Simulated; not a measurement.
Worked example: self-consistent single point of SnO (P4mm, 4 atoms in the cell) in the unnamed code.

Computed with PBEsol, PAW files made with PBE (plane waves; the unnamed code).

The change in words: lattice scaled by 0.98; basis.ecutwfc: 30.9 Ry → 54 Ry. Reference geometry:
```
SnO
1.0
    3.78100     0.00000     0.00000
    0.00000     3.78100     0.00000
    0.00000     0.00000     4.81580
Sn O
2 2
Direct
  0.50000   0.00000   0.77238
  0.00000   0.50000   0.23800
  0.50000   0.50000   0.00000
  0.00000   0.00000   0.00000
```

Reference input (self-consistent single point, DFT, PBEsol, plane waves, PAW files made with PBE): basis.ecutwfc = 30.9 Ry; kpoints.mp_grid.grid = 7 7 5; hamiltonian.xc = pbesol; hamiltonian.pseudopotentials = {kind: paw} (the program's default PAW files); scf.occupations.method = fermi_dirac; scf.occupations.width = 0.0015 Ry. This run's input differs from it in these lines:

Unnamed-code input:
```diff
@@ -3,5 +3,5 @@
   lattice:
-    - [3.78100000, 0.00000000, 0.00000000]
-    - [0.00000000, 3.78100000, 0.00000000]
-    - [0.00000000, 0.00000000, 4.81580000]
+    - [3.70538000, 0.00000000, 0.00000000]
+    - [0.00000000, 3.70538000, 0.00000000]
+    - [0.00000000, 0.00000000, 4.71948400]
   atoms:
@@ -12,3 +12,3 @@
 basis:
-  ecutwfc: 30.9 Ry
+  ecutwfc: 54.0 Ry
 kpoints:
```

Output, abridged:

```
SCF iter   1: F=—  HF=-13022.026411 eV  |F-HF|=—  |Δ(HF+E_count)|=         —  Δρ=5.11e-2  dr2=2.46e0  ethr=3.10e-3  ⟨swp⟩=6.1  Hψ=3440  notcnv=0
all-band conjugate gradients solve this SCF's bands
preconditioner: auto → Resta (q_TF=auto, 2.518 Å⁻¹)
SCF iter   2: F=—  HF=-13021.478540 eV  |F-HF|=—  |Δ(HF+E_count)|=   5.48e-1  Δρ=2.26e-2  dr2=5.16e-1  ethr=3.10e-3  ⟨swp⟩=3.0  Hψ=1680  notcnv=0
   [... lines left out ...]
SCF iter   5: F=—  HF=-13021.372639 eV  |F-HF|=—  |Δ(HF+E_count)|=   1.15e-4  Δρ=5.56e-4  dr2=2.05e-4  ethr=6.78e-6  ⟨swp⟩=2.2  Hψ=1168  notcnv=0
SCF iter   6: F=—  HF=-13021.372778 eV  |F-HF|=—  |Δ(HF+E_count)|=   1.39e-4  Δρ=1.09e-4  dr2=8.54e-6  ethr=5.14e-7  ⟨swp⟩=2.0  Hψ=983  notcnv=0
SCF iter   7: F=—  HF=-13021.372778 eV  |F-HF|=—  |Δ(HF+E_count)|=   3.39e-7  Δρ=3.87e-5  dr2=1.00e-6  ethr=2.14e-8  ⟨swp⟩=2.4  Hψ=1142  notcnv=0
SCF iter   8: F=-13021.372778 eV  HF=-13021.372778 eV  |F-HF|=2.05e-8  |Δ(HF+E_count)|=   3.62e-8  Δρ=8.82e-6  dr2=4.88e-8  ethr=2.50e-10  ⟨swp⟩=4.3  Hψ=3528  notcnv=0
SCF 1 converged in 8 iterations: F = -13021.372778 eV  dr2 = 4.88e-8
Free energy (F): -13021.372778 eV
Internal energy: -13021.372488 eV  (E = F + TS)
E sigma→0 (E₀):  -13021.372633 eV
Entropy (-TS):   -0.000290 eV (-0.073 meV/atom)
Fermi energy:    11.396166 eV
--- Forces (eV/Å), atoms counted from 1 ---
  atom   1  Sn     0.00000000     0.00000000    -2.00189427
  atom   2  Sn     0.00000000     0.00000000     1.57591098
  atom   3  O     -0.00000000     0.00000000     0.21299910
  atom   4  O      0.00000000     0.00000000     0.21299910
--- Stress (GPa, compression-positive) ---
       11.583356       0.000000       0.000000
        0.000000      11.583356       0.000000
        0.000000       0.000000       9.170742
  P = ⅓ Tr σ = 10.7792 GPa (107.792 kbar)
  The stress holds the Pulay correction. Without it, at fixed plane waves, as pw.x and ABINIT print it: P = 10.7733 GPa
```

The run converged in 8 iterations. Against the reference run the free energy rises by 41.0 meV/atom, the pressure goes from 3.32 to 10.78 GPa, the largest force goes from 0.984 to 2.002 eV/Å and the gap on the mesh goes from 0.351 to 0.124 eV.

The starting cell has typed, rounded lattice constants, without a prior relaxation at this level. Its lattice was rescaled by up to half a per cent. One atom was moved a little off its site on purpose. For this run, on top of that: lattice scaled by 0.98. Forces in this geometry exceed 1 eV/Å. The unnamed code's pressure includes its estimate of the finite-basis (Pulay) stress.
